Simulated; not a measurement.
Input for a Pt slab with (111) faces (7 atoms a cell, 7 planes), at the in-plane lattice given, and its output, shortened (many SCF lines, notices, the band table are left out).

Input:
```yaml
crystal:
  lattice:
    - [2.77185858, 0.0, 0.0]
    - [1.38592929, 2.40049995, 0.0]
    - [0.0, 0.0, 31.0]
  atoms:
    - { symbol: Pt, position: [0.0, 0.0, 0.25806452] }
    - { symbol: Pt, position: [0.33333333, 0.33333333, 0.33107139] }
    - { symbol: Pt, position: [0.66666667, 0.66666667, 0.40407826] }
    - { symbol: Pt, position: [0.0, 0.0, 0.47708513] }
    - { symbol: Pt, position: [0.33333333, 0.33333333, 0.55009201] }
    - { symbol: Pt, position: [0.66666667, 0.66666667, 0.62309888] }
    - { symbol: Pt, position: [0.0, 0.0, 0.69610575] }
basis:
  ecutwfc: 420
  ecutrho_ratio: 4
  xc_grid: 2
  fft_grid_basis: typed
kpoints:
  mp_grid: { grid: [12, 12, 1] }
hamiltonian:
  xc: pbe
  dispersion: none
  pseudopotentials: { kind: paw }
scf:
  n_extra_bands: 13
  occupations: { method: fermi_dirac, width: 0.1 }
efield:
  axis: 3
  dipole_correction: true
relax:
  f_tol: 0.03
  max_steps: 120
  adjacent_minimum: "off"
output:
  forces: true
  dos: { e_range: [-8.0, 4.0], de: 0.1, projected: true }
  write_density: true
  volumetric_format: npy
  bader: true
```

```
Relaxation: its limit of steps is 120 (relax.max_steps)
Pseudopotentials: kind: paw
Pseudopotential: Pt, paw, valence charge 18
Functional definition: PBE
Crystal: 7 atoms, lattice volume = 206.269 Å³
Basis set: ecut = 420 eV, 4039 PW (Γ), exchange–correlation on 40×40×432 points (8 copies of the dense FFT grid, shifted against one another)
Bands: 76, of which v1, the nominal top of the filled ones, is band 63 counted from 1 (62 counted from 0)
Symmetry: 6 space group operations
k-points: 19 of 144 (time reversal used)
Initial density: superposition of atomic densities (neutral atoms: chi_scale 0, normalization atom), corrected by the library's trained network
Initial wavefunctions: pseudopotential atomic-orbital guess
Eigensolver: davidson
Functional: x = pbe(κ = 0.804, μ = 0.2195149727645171), c = pbe(β = 0.06672455060314922)
SCF iter   1: F=—  HF=-87660.116592 eV  |F-HF|=—  |Δ(HF+E_count)|=         —  Δρ=1.43e-2  dr2=8.49e0  ethr=1.77e-3  p=0.000 e·Å  D=1.58e-7 V/Å  ΔV_dip=-0.00 eV  dr2_dipole=6.33e-6  V_vac-E_F(+/−)=5.11/5.11 eV  ⟨swp⟩=8.2  Hψ=6244  notcnv=0  defer=22
all-band conjugate gradients solve this SCF's bands
preconditioner: auto → LDOS
SCF iter   2: F=—  HF=-87660.046184 eV  |F-HF|=—  |Δ(HF+E_count)|=   7.04e-2  Δρ=4.23e-3  dr2=4.17e-1  ethr=1.77e-3  p=0.000 e·Å  D=2.45e-5 V/Å  ΔV_dip=-0.00 eV  dr2_dipole=7.50e-6  V_vac-E_F(+/−)=5.60/5.60 eV  ⟨swp⟩=1.7  Hψ=1721  notcnv=0  defer=33
SCF iter   3: F=—  HF=-87660.045080 eV  |F-HF|=—  |Δ(HF+E_count)|=   1.10e-3  Δρ=1.99e-3  dr2=3.81e-2  ethr=3.31e-4  p=-0.000 e·Å  D=-8.49e-5 V/Å  ΔV_dip=0.00 eV  dr2_dipole=1.99e-6  V_vac-E_F(+/−)=5.58/5.58 eV  ⟨swp⟩=1.6  Hψ=1463  notcnv=0  defer=36
SCF iter   4: F=—  HF=-87660.040842 eV  |F-HF|=—  |Δ(HF+E_count)|=   4.24e-3  Δρ=4.07e-4  dr2=9.70e-4  ethr=3.03e-5  p=0.000 e·Å  D=1.85e-6 V/Å  ΔV_dip=-0.00 eV  dr2_dipole=6.74e-7  V_vac-E_F(+/−)=5.65/5.65 eV  ⟨swp⟩=2.0  Hψ=2064  notcnv=0  defer=36
SCF iter   5: F=—  HF=-87660.041332 eV  |F-HF|=—  |Δ(HF+E_count)|=   4.91e-4  Δρ=2.20e-4  dr2=2.97e-4  ethr=7.69e-7  p=-0.000 e·Å  D=-1.11e-5 V/Å  ΔV_dip=0.00 eV  dr2_dipole=4.93e-8  V_vac-E_F(+/−)=5.65/5.65 eV  ⟨swp⟩=2.4  Hψ=2343  notcnv=0  defer=36
SCF iter   6: F=—  HF=-87660.041330 eV  |F-HF|=—  |Δ(HF+E_count)|=   2.92e-6  Δρ=1.13e-4  dr2=1.18e-4  ethr=2.36e-7  p=-0.000 e·Å  D=-2.92e-6 V/Å  ΔV_dip=0.00 eV  dr2_dipole=1.99e-8  V_vac-E_F(+/−)=5.65/5.65 eV  ⟨swp⟩=1.9  Hψ=1779  notcnv=0  defer=36
SCF iter   7: F=—  HF=-87660.041331 eV  |F-HF|=—  |Δ(HF+E_count)|=   1.95e-6  Δρ=5.03e-5  dr2=2.42e-5  ethr=9.38e-8  p=-0.000 e·Å  D=-7.47e-7 V/Å  ΔV_dip=0.00 eV  dr2_dipole=2.49e-10  V_vac-E_F(+/−)=5.65/5.65 eV  ⟨swp⟩=1.0  Hψ=1392  notcnv=0  defer=36
SCF iter   8: F=-87660.041331 eV  HF=-87660.041331 eV  |F-HF|=4.94e-7  |Δ(HF+E_count)|=   3.73e-7  Δρ=1.07e-5  dr2=6.53e-7  ethr=1.79e-8  p=0.000 e·Å  D=2.79e-7 V/Å  ΔV_dip=-0.00 eV  dr2_dipole=1.74e-9  V_vac-E_F(+/−)=5.65/5.65 eV  ⟨swp⟩=9.0  Hψ=5196  notcnv=0…
SCF 1 converged in 8 iterations: F = -87660.041331 eV  dr2 = 6.53e-7
relax step   1: F+E_penalty+E_count = -87660.04133060 eV  Δ(F+E_penalty+E_count) = +0.000e0 eV  max|allowed force component| = 5.533e-1 eV/Å  Δτ_max = 0.0000 Å  (8 SCF iters, dr2 threshold 2.25e-5 eV, accepted)
Initial density: handed on by an earlier stage of this run
Initial wavefunctions: those handed on with the density
preconditioner: auto → LDOS
SCF 2 converged in 8 iterations: F = -87660.116032 eV  dr2 = 6.88e-6
relax step   2: F+E_penalty+E_count = -87660.11603177 eV  Δ(F+E_penalty+E_count) = -7.470e-2 eV  max|allowed force component| = 3.146e-1 eV/Å  Δτ_max = 0.1982 Å  (8 SCF iters, dr2 threshold 1.91e-5 eV, accepted)
preconditioner: auto → LDOS
SCF 3 converged in 8 iterations: F = -87660.128794 eV  dr2 = 3.50e-7
relax step   3: F+E_penalty+E_count = -87660.12879394 eV  Δ(F+E_penalty+E_count) = -1.276e-2 eV  max|allowed force component| = 2.035e-2 eV/Å  Δτ_max = 0.0355 Å  (8 SCF iters, dr2 threshold 6.18e-6 eV, accepted)
preconditioner: auto → LDOS
SCF iter   2: F=—  HF=-87660.128794 eV  |F-HF|=—  |Δ(HF+E_count)|=   1.72e-6  Δρ=3.35e-6  dr2=1.14e-7  ethr=2.86e-10  p=-0.000 e·Å  D=-8.82e-7 V/Å  ΔV_dip=0.00 eV  dr2_dipole=2.84e-10  V_vac-E_F(+/−)=5.71/5.71 eV  ⟨swp⟩=2.4  Hψ=2052  notcnv=0
SCF 4 converged in 3 iterations: F = -87660.128794 eV  dr2 = 3.45e-8
relax step   4: F+E_penalty+E_count = -87660.12879423 eV  Δ(F+E_penalty+E_count) = -2.866e-7 eV  max|allowed force component| = 2.041e-2 eV/Å  Δτ_max = 0.0000 Å  (3 SCF iters, accepted)
the relaxation is at rest under the 6 symmetry operations that the run kept from its start: a minimum is not shown …
SCF converged after 3 iterations
Stability not checked (too_few_readings)
Free energy (F): -87660.128794 eV
Harris-Foulkes:  -87660.128794 eV  (|F-HF|=2.33e-8)
Internal energy: -87659.731278 eV  (E = F + TS)
E sigma→0 (E₀):  -87659.930036 eV
Entropy (-TS):   -0.397516 eV (-56.788 meV/atom)
Fermi energy:    9.136403 eV
Dipole field:    D = 0.000009 V/Å  (p = 0.000010 e·Å, saw-weighted, corrected)
Work function:   Φ+ = 5.7085 eV   Φ− = 5.7087 eV
Levels:          The Fermi level and band energies are counted from a zero that moves with the ramp; work functions are not
--- Per-component energies (eV) ---
  E_band       = -2660.002861
  E_kinetic    = 4458.223503
  E_local      = -266174.149646  (includes V_loc(G=0)·N_el)
  E_nonlocal   = 1399.816097
  E_hartree    = 130895.513758
  E_xc         = -1829.465444
  E_vxc        = -2115.690837  (∫ρ·V_xc dr)
  E_paw        = -66177.888411  (= ΣΔE_a)
  E_vpaw       = -2019.234110  (= ΣTr[D̂ρ^β])
  E_aug_tail   = 0.001433  (compensation charges beyond the density's cutoff)
  E_efield     = 0.000000  (sawtooth field / dipole correction)
  E_vefield    = 0.000000  (∫n·V_field dr)
  E_ewald      = 109768.217432
  E_smearing   = -0.397516  (= −TS)
  E_closure    = 0.000000  (closes the sum)
  Σ components = -87660.128794   (vs F -87660.128794, Δ=0.00e0)
  [band-id]    e_kinetic+e_local+e_nonlocal+2·e_hartree+e_vxc+e_vpaw+e_augmentation_tail+e_vefield = -2660.006044   (vs E_band -2660.002861, Δ=-3.18e-3)
--- Forces (eV/Å), atoms counted from 1 ---
  atom   1  Pt    -0.00000000    -0.00000000    -0.02041415
  atom   2  Pt     0.00000000    -0.00000000     0.01186826
  atom   3  Pt     0.00000000     0.00000000    -0.00893475
  atom   4  Pt    -0.00000000    -0.00000000    -0.00001649
  atom   5  Pt     0.00000000    -0.00000000     0.00894301
  atom   6  Pt     0.00000000     0.00000000    -0.01185919
  atom   7  Pt    -0.00000000     0.00000000     0.02039881
  max |Σ_I F_I| component: 1.45e-5 eV/Å
--- Relaxed structure (4 steps of the walk, 4 accepted, 0 SCFs on fresh bases) ---
  F+E_penalty+E_count = -87660.12879423 eV   max|allowed force component| = 2.041e-2 eV/Å
  atoms:
    - { symbol: Pt, position: [8.048996755769045e-34, -1.7421451357730122e-33, 0.25188278056979213] }
    - { symbol: Pt, position: [0.3333333333333335, 0.3333333333333333, 0.3273757019159077] }
    - { symbol: Pt, position: [0.666666666666667, 0.6666666666666666, 0.40218393185330314] }
    - { symbol: Pt, position: [-4.3579088926114e-34, 1.8338369850242232e-34, 0.47708517067558504] }
    - { symbol: Pt, position: [0.3333333333333335, 0.3333333333333333, 0.5519863674003119] }
    - { symbol: Pt, position: [0.666666666666667, 0.6666666666666666, 0.6267945714805918] }
    - { symbol: Pt, position: [-3.116787892297084e-33, 4.2483890153061174e-33, 0.702287416104508] }
--- Bader charges: 7 sites ---
  site symbol  charge [e]  shift [e]
     0     Pt     -0.0433     0.0000
     1     Pt      0.0376     0.0000
     2     Pt      0.0061     0.0000
     3     Pt     -0.0007     0.0000
     4     Pt      0.0061     0.0000
     5     Pt      0.0376     0.0000
     6     Pt     -0.0433     0.0000
  estimated error of the sums over rays = 1.5e-4 e
```
